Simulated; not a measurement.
A periodic model of amorphous Te20Se5O30: The frame is taken from the quench, at a set temperature of 300 K (mean kinetic temperature of the stretch 297 K), run with the CHGNet potential and a short-range wall. O atoms were pushed apart under 1.9 Å during the dynamics, to hinder bonds among them. The volume is set by the preparation, not predicted. It is a model cell: composition and starting density were chosen by hand, and all elements were melted together. Levels lie close to the Fermi energy in this frame, and no moments were tried. The stretch lasted under a few ps.

```yaml
crystal:
  lattice:
    - [9.98678, 0.00000, 0.00000]
    - [0.00000, 9.98678, 0.00000]
    - [0.00000, 0.00000, 9.98678]
  atoms:
    - { symbol: Te, position: [0.91274, 0.30720, 0.11344] }
    - { symbol: Te, position: [0.30794, 0.76889, 0.90558] }
    - { symbol: Te, position: [0.52176, 0.04536, 0.85941] }
    - { symbol: Te, position: [0.82516, 0.06273, 0.42438] }
    - { symbol: Te, position: [0.25603, 0.45717, 0.72077] }
    - { symbol: Te, position: [0.19940, 0.37577, 0.06061] }
    - { symbol: Te, position: [0.00941, 0.96504, 0.69479] }
    - { symbol: Te, position: [0.55221, 0.53560, 0.07727] }
    - { symbol: Te, position: [0.92364, 0.49562, 0.50471] }
    - { symbol: Te, position: [0.28578, 0.73798, 0.48342] }
    - { symbol: Te, position: [0.19165, 0.00580, 0.13943] }
    - { symbol: Te, position: [0.95500, 0.65604, 0.86323] }
    - { symbol: Te, position: [0.73241, 0.79702, 0.10796] }
    - { symbol: Te, position: [0.67427, 0.25831, 0.66871] }
    - { symbol: Te, position: [0.49567, 0.06423, 0.21747] }
    - { symbol: Te, position: [0.03289, 0.68466, 0.23481] }
    - { symbol: Te, position: [0.61118, 0.83909, 0.46345] }
    - { symbol: Te, position: [0.25050, 0.13847, 0.55501] }
    - { symbol: Te, position: [0.66417, 0.61682, 0.72407] }
    - { symbol: Te, position: [0.46461, 0.44180, 0.41856] }
    - { symbol: Se, position: [0.41275, 0.31224, 0.92792] }
    - { symbol: Se, position: [0.11037, 0.37817, 0.32394] }
    - { symbol: Se, position: [0.63913, 0.31173, 0.24668] }
    - { symbol: Se, position: [0.00135, 0.19717, 0.89116] }
    - { symbol: Se, position: [0.90468, 0.04611, 0.07817] }
    - { symbol: O, position: [0.32510, 0.63353, 0.64751] }
    - { symbol: O, position: [0.89542, 0.91383, 0.54699] }
    - { symbol: O, position: [0.64325, 0.93865, 0.24533] }
    - { symbol: O, position: [0.76476, 0.39364, 0.75537] }
    - { symbol: O, position: [0.82676, 0.62170, 0.62383] }
    - { symbol: O, position: [0.06509, 0.14030, 0.59072] }
    - { symbol: O, position: [0.07555, 0.46563, 0.64452] }
    - { symbol: O, position: [0.50719, 0.59997, 0.89714] }
    - { symbol: O, position: [0.58135, 0.06854, 0.03802] }
    - { symbol: O, position: [0.79272, 0.75838, 0.82939] }
    - { symbol: O, position: [0.58208, 0.50820, 0.55251] }
    - { symbol: O, position: [0.64198, 0.03594, 0.50756] }
    - { symbol: O, position: [0.37418, 0.92523, 0.15997] }
    - { symbol: O, position: [0.70529, 0.10196, 0.78951] }
    - { symbol: O, position: [0.15362, 0.82792, 0.26297] }
    - { symbol: O, position: [0.01100, 0.66277, 0.45433] }
    - { symbol: O, position: [0.23603, 0.95321, 0.94566] }
    - { symbol: O, position: [0.00260, 0.74295, 0.02822] }
    - { symbol: O, position: [0.84485, 0.76950, 0.26812] }
    - { symbol: O, position: [0.07062, 0.77766, 0.74925] }
    - { symbol: O, position: [0.50375, 0.85736, 0.88998] }
    - { symbol: O, position: [0.37502, 0.60667, 0.37036] }
    - { symbol: O, position: [0.26175, 0.10448, 0.37082] }
    - { symbol: O, position: [0.20229, 0.94514, 0.62167] }
    - { symbol: O, position: [0.82616, 0.22195, 0.54887] }
    - { symbol: O, position: [0.56456, 0.71444, 0.18120] }
    - { symbol: O, position: [0.73787, 0.59037, 0.05047] }
    - { symbol: O, position: [0.42149, 0.88552, 0.47736] }
    - { symbol: O, position: [0.32656, 0.35259, 0.56369] }
    - { symbol: O, position: [0.60502, 0.79973, 0.64394] }
```

Calculation: PBE, scalar-relativistic without spin-orbit coupling (plane waves to 420 eV, PAW). Sampling: the zone centre alone; Fermi-Dirac width 0.02 eV; no spin polarisation. One k-point is coarse where levels lie close to the Fermi energy, as here: forces can move by some tenths of an eV/Å on a denser mesh.

### Question
What static pressure (without the ions' kinetic part) does the frame have on this sampling and cutoff?

### Answer
5.69 GPa

### Question
Give the DFT forces beside those of the CHGNet potential, and the mean absolute difference of the components.

### Answer

| atom | Fx | Fy | Fz | Fx CHGNet | Fy CHGNet | Fz CHGNet |
|---|---|---|---|---|---|---|
| Te1 | -0.23 | 1.22 | 0.12 | -0.11 | 0.21 | 0.15 |
| Te2 | 1.22 | 0.18 | 0.65 | 0.46 | 0.53 | 0.15 |
| Te3 | -1.17 | 0.21 | -0.94 | -0.55 | -0.15 | -0.77 |
| Te4 | 0.87 | 0.35 | -0.63 | -0.02 | 0.19 | 0.16 |
| Te5 | -0.12 | -0.35 | 1.18 | -0.14 | -0.03 | -0.14 |
| Te6 | 0.26 | 0.66 | 0.66 | -0.08 | 0.08 | 0.11 |
| Te7 | 1.85 | 0.21 | 0.45 | 1.10 | 0.28 | 0.37 |
| Te8 | -1.07 | 0.05 | -0.47 | 0.11 | 0.93 | -0.51 |
| Te9 | 1.73 | -0.27 | -0.84 | 0.83 | 0.59 | 0.13 |
| Te10 | -1.71 | 1.10 | 0.72 | -0.93 | 0.80 | 0.72 |
| Te11 | 0.06 | 0.28 | -0.86 | -0.02 | -0.18 | -0.30 |
| Te12 | 0.69 | 0.32 | -0.82 | -0.02 | 0.54 | -0.50 |
| Te13 | -1.40 | -0.63 | -0.21 | -0.64 | -0.59 | -0.04 |
| Te14 | -0.67 | -0.30 | -0.31 | -0.22 | -0.41 | -0.11 |
| Te15 | -0.10 | 0.98 | -0.03 | -0.33 | 0.11 | 0.18 |
| Te16 | -1.24 | -1.68 | 0.84 | -0.72 | -0.42 | 0.52 |
| Te17 | 0.58 | -0.07 | -1.10 | 0.38 | 0.14 | -1.29 |
| Te18 | 0.95 | -1.99 | 0.05 | 0.75 | -1.47 | 0.03 |
| Te19 | -1.00 | 0.50 | 0.74 | -0.65 | 0.21 | 0.69 |
| Te20 | 0.43 | -2.20 | -0.89 | 0.03 | -1.07 | -0.02 |
| Se21 | 0.71 | -0.60 | -1.17 | -0.05 | 0.02 | -0.30 |
| Se22 | -0.70 | 0.26 | 0.57 | -0.33 | 0.23 | -0.40 |
| Se23 | 1.02 | -0.45 | 0.99 | 0.43 | -0.06 | 0.13 |
| Se24 | 0.27 | -0.39 | -0.35 | 0.17 | 0.08 | 0.08 |
| Se25 | -0.07 | -0.40 | -0.15 | 0.28 | -0.05 | 0.10 |
| O26 | 0.31 | 0.10 | -0.76 | 0.18 | 0.04 | -0.05 |
| O27 | -0.32 | 0.47 | -0.88 | -0.12 | -0.01 | -0.36 |
| O28 | 0.12 | 0.50 | 0.61 | 0.22 | 0.39 | 0.46 |
| O29 | 0.16 | 0.66 | 0.56 | 0.19 | 0.33 | 0.37 |
| O30 | 0.96 | 0.58 | -0.51 | 0.96 | 0.03 | -0.81 |
| O31 | -1.26 | 1.15 | -0.38 | -1.02 | 0.94 | -0.38 |
| O32 | -1.12 | 0.06 | -0.11 | -0.15 | 0.10 | 0.14 |
| O33 | -0.50 | 0.33 | 0.76 | -0.54 | -0.16 | 1.07 |
| O34 | 0.69 | 0.28 | 0.19 | 0.51 | 0.14 | 0.25 |
| O35 | 0.19 | -0.21 | 0.58 | 0.39 | -0.25 | 0.37 |
| O36 | 0.25 | 0.25 | -0.15 | 0.17 | 0.06 | -0.10 |
| O37 | -0.49 | -0.26 | -0.30 | 0.19 | -0.40 | -0.43 |
| O38 | -0.06 | -0.59 | 0.22 | -0.02 | -0.01 | 0.26 |
| O39 | 0.27 | 0.06 | 0.34 | -0.30 | -0.15 | 0.03 |
| O40 | 0.15 | 0.75 | 0.13 | -0.02 | 0.18 | 0.01 |
| O41 | 0.16 | -0.04 | -1.00 | -0.03 | -0.46 | -0.80 |
| O42 | -0.68 | 0.14 | -0.22 | -0.09 | -0.24 | -0.01 |
| O43 | -0.27 | 0.42 | -0.21 | 0.01 | 0.04 | 0.13 |
| O44 | 0.66 | -0.09 | -0.24 | 0.23 | -0.24 | -0.16 |
| O45 | -0.99 | -1.50 | 1.02 | -0.43 | -0.78 | 0.43 |
| O46 | -0.22 | -0.69 | 0.36 | -0.14 | 0.02 | 0.00 |
| O47 | -0.12 | 1.43 | -0.31 | -0.02 | 0.56 | -0.51 |
| O48 | 0.00 | 0.13 | 0.10 | -0.04 | -0.04 | -0.13 |
| O49 | -0.48 | -0.50 | 0.27 | -0.31 | -0.70 | 0.04 |
| O50 | -0.54 | -0.36 | 0.29 | -0.16 | -0.07 | -0.11 |
| O51 | 0.54 | 0.11 | -0.21 | 0.22 | -0.38 | -0.38 |
| O52 | 1.06 | 0.03 | -0.08 | 0.33 | 0.13 | 0.05 |
| O53 | 0.03 | -0.25 | -0.41 | 0.00 | -0.13 | -0.22 |
| O54 | 0.16 | 0.87 | 0.31 | 0.03 | 0.91 | 0.16 |
| O55 | 0.17 | -0.82 | 1.84 | -0.02 | -0.37 | 1.55 |
(forces in eV/Å)
Mean absolute difference 0.362 eV/Å against an r.m.s. DFT component of 0.71 eV/Å.
